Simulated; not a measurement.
Si on the 1x1 (111) surface of rock-salt TiN (cut with top plane N), one in a 2x2 cell, energies for each (31.2 Å²). Energies are against an atom of silicon in the bulk crystal (not a free atom), without zero-point or thermal terms; each row is named by its start.

Host crystal: rock-salt TiN, a metal or without a clear band gap (PBE).

Level of theory: PBE (plane waves to 420 eV, PAW).

Slab: 29 atoms, 6.9 Å thick at the start under the adsorbate (thin: gaps and levels are the slab's own); k 5x5x1, smearing 0.1 eV, dipole-corrected; 12 atoms held, the rest relaxed; each run with such symmetry as its start has; spin where the adsorbate may keep a moment, no spin-orbit, no U, no dispersion correction.

A negative adsorption energy means that the adsorbate is more stable on the surface than in its reference. Starts that drift may end in the same place. Heights count from the host atoms within 0.3 Å of the top one.

| starting site | E_ads (eV) | height (Å) | nearest host atom (Å) | bonded to | change of the vacuum step (eV) | lateral drift (Å) | moment (μB) |
|---|---|---|---|---|---|---|---|
| top N | 0.50 | 1.72 | N 1.63 | N | -3.05 | 0.0 | 0.0 |
| top Ti | (withheld) | 1.08 | N 1.91 | 3 N + Ti | -1.42 | 0.0 | 0.0 |
| hollow beside Ti | -1.16 | 0.98 | N 1.85 | 3 N + 3 Ti | -1.50 | 0.9 | – |
| hollow N-N-N-Ti-Ti-Ti over N at depth 2.3 Å | -1.16 | 0.98 | N 1.85 | 3 N + 3 Ti | -1.51 | 0.0 | – |
| bridge N (span 1.7 Å) | -1.16 | 0.98 | N 1.85 | 3 N + 3 Ti | -1.50 | 0.9 | – |

### Question
What belongs in the gaps?

### Answer

- top Ti, E_ads (eV): -0.73
